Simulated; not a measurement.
System: Rh vacancy in TaRh3 (Pm-3m) (neutral cell). Calculation: PBE, PAW (plane waves to 420 eV).

32-site cell at the relaxed PBE lattice, a 2×2×2 k-point mesh shifted by half a step, smearing 0.10 eV, spin-restricted, no finite-size correction. No zero-point or tunnelling terms. Spin-orbit coupling is left out. Forms of the defect that were not tried may lie lower.

Barriers: single points on a 4×4×4 k-point mesh shifted by half a step at the bands' geometries (they differ from the bands' own by up to 0.19 eV, and are uncertain by about as much).

Relaxed starting cell (atoms counted from 1):

```yaml
crystal:
  lattice:
    - [7.78486, 0.00000, 0.00000]
    - [0.00000, 7.78486, 0.00000]
    - [0.00000, 0.00000, 7.78486]
  atoms:
    - { symbol: Ta, position: [0.99953, 0.00419, 0.00607] }
    - { symbol: Ta, position: [0.99988, 0.00431, 0.49729] }
    - { symbol: Ta, position: [0.99987, 0.49573, 0.00592] }
    - { symbol: Ta, position: [0.99960, 0.49549, 0.49733] }
    - { symbol: Ta, position: [0.49988, 0.99879, 0.00041] }
    - { symbol: Ta, position: [0.49954, 0.99867, 0.50289] }
    - { symbol: Ta, position: [0.49960, 0.50105, 0.00051] }
    - { symbol: Ta, position: [0.49992, 0.50119, 0.50278] }
    - { symbol: Rh, position: [0.99977, 0.24991, 0.75172] }
    - { symbol: Rh, position: [0.99967, 0.74991, 0.25165] }
    - { symbol: Rh, position: [0.99962, 0.74992, 0.75160] }
    - { symbol: Rh, position: [0.49987, 0.24990, 0.25173] }
    - { symbol: Rh, position: [0.49963, 0.24992, 0.75163] }
    - { symbol: Rh, position: [0.49978, 0.74983, 0.25159] }
    - { symbol: Rh, position: [0.49977, 0.74986, 0.75167] }
    - { symbol: Rh, position: [0.24854, 0.00162, 0.25161] }
    - { symbol: Rh, position: [0.24885, 0.99946, 0.75160] }
    - { symbol: Rh, position: [0.24834, 0.49811, 0.25163] }
    - { symbol: Rh, position: [0.24880, 0.50030, 0.75166] }
    - { symbol: Rh, position: [0.75118, 0.00180, 0.25182] }
    - { symbol: Rh, position: [0.75062, 0.99956, 0.75156] }
    - { symbol: Rh, position: [0.75114, 0.49812, 0.25159] }
    - { symbol: Rh, position: [0.75060, 0.50032, 0.75170] }
    - { symbol: Rh, position: [0.24828, 0.24975, 0.00356] }
    - { symbol: Rh, position: [0.24839, 0.24991, 0.49984] }
    - { symbol: Rh, position: [0.24881, 0.74994, 0.00126] }
    - { symbol: Rh, position: [0.24885, 0.74986, 0.50216] }
    - { symbol: Rh, position: [0.75108, 0.24997, 0.00348] }
    - { symbol: Rh, position: [0.75113, 0.24994, 0.49985] }
    - { symbol: Rh, position: [0.75052, 0.74991, 0.00132] }
    - { symbol: Rh, position: [0.75072, 0.74987, 0.50202] }
```

End state 1 differs by these moves (Å; atoms that move under 0.08 Å are left out):

| atom | element | Δx | Δy | Δz |
|---|---|---|---|---|
| 22 | Rh | 1.92 | -1.92 | 0.00 |

Problem. What is the computed forward and backward barriers to end state 1 (PBE, PAW)?

Solution. forward 1.93 eV, backward 1.93 eV; at the saddle point atom 22 has neighbours 2 Rh at 2.56, 2 Rh at 3.01, 2 Rh at 3.05; 2 Ta at 2.53 Å. The saddle point's order was not checked, and it lies on a symmetry element of the cell, where a band can be held.

End state 2 differs by these moves (Å; atoms that move under 0.08 Å are left out):

```csv
atom,element,Δx,Δy,Δz
1,Ta,0.00,1.64,1.63
2,Ta,0.00,-0.12,0.16
3,Ta,0.00,0.16,-0.12
4,Ta,0.00,0.09,0.09
```

Problem. What is the computed forward and backward barriers to end state 2 (PBE, PAW)?

Solution. forward 1.89 eV, backward 0.56 eV; at the saddle point atom 1 has neighbours 4 Rh at 2.50, 2 Rh at 3.12; 2 Ta at 3.07 Å. The saddle point's order was not checked, and it lies on a symmetry element of the cell, where a band can be held.
